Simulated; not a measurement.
A. rock salt HfN
B. zinc blende GaN
C. Si₃N₄ (P6_3/m, relaxed from the beta-Si3N4 type)
D. Mg2Si (Fm-3m, relaxed from the fluorite type)

**Question.** Rank these crystals by volume expansion coefficient at 300 K, lowest first, as the quasi-harmonic free energy on DFT at the PBEsol level gives it.

**Answer.** C (3.4 × 10⁻⁶ K⁻¹), B (12.2 × 10⁻⁶ K⁻¹), A (19.2 × 10⁻⁶ K⁻¹), D (45.9 × 10⁻⁶ K⁻¹)

 Spin-orbit coupling is not included. The runs of Mg2Si (PBEsol) noted for some cells that some bands missed the eigensolver's tolerance; how far this moves their values was not measured.

The crystal is held in this phase throughout; melting and phase transitions are not modelled.

The PAW data sets were generated under PBE and serve the other functionals too.
